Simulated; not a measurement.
## What tensor shear ε_xy = −1.65 % does to YN

Take YN in the rock salt structure (space group Fm-3m, No. 225; a = 4.856 Å) as the base. Axes: x, y, z lie along the cube axes.

The change: a pure shear with ε_xy = ε_yx = -0.0165; the atoms relax in the strained cell.

Method: plane-wave PAW DFT at the PBEsol level (unnamed code 420 eV), without spin-orbit coupling. k-mesh 12×12×12 (Γ-centred); smearing 0.05 eV (Fermi–Dirac).

- Volume per atom: 14.31 Å³ (base 14.31 Å³)
- Space group: Immm (No. 71) (base Fm-3m (No. 225))
- Energy relative to the base (free energy F): +6.1 meV/atom
- Pressure (mean of the normal stresses, compression positive): 0.0 GPa (base 0.0 GPa)
- Band gap: zero (base 0.08 eV)
- Stress (xx, yy, zz, yz, xz, xy; compression positive): (0.1, 0.1, -0.1, 0.0, 0.0, 4.2) GPa (rough)

Final structure:

```xyz
2
Lattice="-0.0401 2.4281 2.4281 2.4281 -0.0401 2.4281 2.3880 2.3880 0.0000" Properties=species:S:1:pos:R:3 pbc="T T T"
N      0.0000     0.0000     0.0000
Y      2.3880     2.3880     2.4281
```

A case with no gap was solved on a k-mesh chosen for an insulator, which is coarse for it. Without a gap, meshes like the base's 12×12×12 leave anisotropic stresses uncertain by several tenths of a GPa, and small strain energies with them. Stability against distortions was not tested. The final runs are not spin-polarised. A zero or small gap of YN can be the functional's error rather than a property of the material.
